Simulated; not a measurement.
Base system: Mg2Sn (space group Fm-3m, No. 225; a = 6.746 Å).

Now apply this change: full substitution Sn → Ge, then cell and atoms are relaxed.

Levels (PAW): PBEsol (420 eV, spin-orbit coupling left out); HSE06+SOC (420 eV, noncollinear with spin-orbit coupling).

The geometry is relaxed with PBEsol.

```
Quantity                                    Value
----------------------------  -------------------
PBEsol band gap                           0.08 eV
PBEsol valence-band top at Γ  0.00, 0.00, 0.00 eV
```

Q: How does going to HSE06+SOC change the band gap and valence-band top at Γ?

A: The band gap increases by 0.36 eV to 0.44 eV; the valence-band top at Γ (three highest Kramers pairs, from the VBM) goes from 0.00, 0.00, 0.00 eV to 0.00, 0.00, -0.21 eV. The threefold valence maximum splits by Δso ≈ 0.21 eV.

Single points use the geometry relaxed with PBEsol. The hybrid gap comes from the SCF mesh plus the semilocal run's edge points and a few special points and is an upper bound. The spin-orbit shifts are approximate. Whether these cells are dynamically stable was not tested. A zero or small gap of Mg2Ge can be the functional's error rather than a property of the material.
